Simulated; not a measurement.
The reference is BPO₄ (space group I-4, No. 82; a = 4.379 Å, c = 6.667 Å). Axes: x, y, z lie along a, b, c of the conventional cell.

Perturbation: uniaxial stress, 8 GPa compression along x; all other stress components relax to zero.

Levels (PAW): PBEsol (420 eV, no SOC); r2SCAN (500 eV, no spin-orbit coupling).

The geometry is relaxed with PBEsol.

* **PBEsol band gap**: 7.30 eV
* **PBEsol gap character**: indirect, Y → Γ
* **PBEsol smallest direct gap**: 7.70 eV
* **PBEsol pressure**: 2.67 GPa

**Question.** What does r2SCAN give at this geometry for the band gap, gap character, smallest direct gap and pressure?

**Answer.** The band gap rises by 0.86 eV, from 7.30 eV to 8.16 eV; the gap character is still indirect, Y → Γ; the smallest direct gap rises by 0.86 eV, from 7.70 eV to 8.56 eV; the pressure falls by 2.59 GPa, from 2.67 GPa to 0.08 GPa.

Single points use the geometry relaxed with PBEsol. Their cutoffs differ, which shifts pressures a little. Load acts through the strain it causes; cell and atoms are relaxed under it. Stability under load was not tested beyond the relaxation. Labels are those of the standard path for the cell's own space group.
